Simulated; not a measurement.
ZnTe (F-43m), PBEsol with spin-orbit coupling, rigid bands run with an electronic-structure code. Band gap 0.95 eV, N_c = 5.97e17 cm⁻³ and N_v = 1.47e19 cm⁻³ at 300 K, conductivity masses of 0.0862 mₑ (electrons) and 0.459 mₑ (holes). Take k_BT = 0.02585 eV.

Q: A film of it is 5 nm thick. Estimate the confinement energies in an infinite well.

A: ħ²π²/(2m t²) = 0.376 eV·nm²/(m/mₑ × t²) gives 174 meV for electrons and 32.8 meV for holes, so the gap would widen to about 1.16 eV. Finite barriers and nonparabolic bands lower this, and with several valleys or bands the heaviest mass along the normal sets the lowest level, not this average.

Q: What thermal injection velocity √(2k_BT/πm) limits a ballistic channel?

A: 1.83e7 cm/s for electrons and 7.94e6 cm/s for holes, a ratio of √(m_h/m_e) = 2.31, for dilute carriers.

Q: Find the intrinsic carrier density and the intrinsic Fermi level.

A: n_i = √(N_c N_v) exp(−E_g/2k_BT) = 2.96e18 × exp(−18.37) = 3.1e10 cm⁻³. The level lies (k_BT/2) ln(N_v/N_c) = 41 meV from mid-gap (positive towards the conduction band). Each 0.1 eV added to the gap lowers n_i by a factor of 6.9.

Rigid bands with the computed gap; masses take one relaxation time for all states.
